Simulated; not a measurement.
The reference is Rh in the fcc (Cu type) structure (space group Fm-3m, No. 225; a = 3.8300 Å). Axes: x, y, z lie along the cube axes.

Now apply this change: biaxial strain −2.06 %, plane normal [001], relaxed out of plane (Cartesian); in-plane vectors clamped, the third vector and the atoms free.

Levels (PAW): PBE (420 eV, scalar-relativistic without spin-orbit coupling); r2SCAN (500 eV, scalar-relativistic without spin-orbit coupling).

The geometry is relaxed with PBE.

* **PBE pressure**: 6.7 GPa

Q: Predict the pressure from r2SCAN.

A: The pressure drops by 6.46 GPa (6.7 GPa → 0.3 GPa).

Single points use the geometry relaxed with PBE. Their cutoffs differ, which shifts pressures a little. No phonon test of stability was made. All final runs are without spin polarisation.
